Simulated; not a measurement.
```yaml
crystal:
  lattice:
    - [0.00000, 4.33636, 4.33636]
    - [4.33636, 0.00000, 4.33636]
    - [4.33636, 4.33636, 0.00000]
  atoms:
    - { symbol: Ga, position: [0.99998, 0.00001, 0.00001] }
    - { symbol: Ga, position: [0.99998, 0.00001, 0.50001] }
    - { symbol: Ga, position: [0.99998, 0.50001, 0.00001] }
    - { symbol: Nb, position: [0.99999, 0.50000, 0.50000] }
    - { symbol: Ga, position: [0.49998, 0.00001, 0.00001] }
    - { symbol: Ga, position: [0.49998, 0.00001, 0.50001] }
    - { symbol: Ga, position: [0.49998, 0.50001, 0.00001] }
    - { symbol: Ga, position: [0.49998, 0.50001, 0.50001] }
    - { symbol: N, position: [0.25187, 0.24814, 0.24814] }
    - { symbol: N, position: [0.25187, 0.24813, 0.75185] }
    - { symbol: N, position: [0.25187, 0.75185, 0.24813] }
    - { symbol: N, position: [0.25002, 0.74999, 0.74999] }
    - { symbol: N, position: [0.75001, 0.24999, 0.24999] }
    - { symbol: N, position: [0.74816, 0.24813, 0.75185] }
    - { symbol: N, position: [0.74816, 0.75185, 0.24813] }
    - { symbol: N, position: [0.74816, 0.75185, 0.75185] }
```

All values below come from PBE (plane waves to 420 eV, PAW). Spin–orbit coupling is left out; the runs are not spin-polarised. Its k-point mesh 5×5×5, Fermi–Dirac width 0.05 eV.

Question: The cell above is already relaxed. Work out from it the composition and order of this alloy cell, and its volume and bond lengths.

Answer: A hypothetical 16-atom cell of (Ga,Nb)N started in the rock salt structure (GaN itself is wurtzite at ambient pressure), site fractions Ga 0.875, Nb 0.125, short-range order -0.14 in the first shell of the mixed sites (0 is random, a negative value favours unlike neighbours), space group Fm-3m at the end, an ordered arrangement that its symmetry holds.
| Item | Result |
|---|---|
| volume per atom | 10.19 Å³ |
| Ga–N bonds | 2.166 Å on average, from 2.152 to 2.168 (42) |
| N–Nb bonds | 2.184 Å on average, from 2.184 to 2.184 (6) |
| check of the structure type | still rock salt: each atom keeps six nearest neighbours of the other kind (metal or N) |
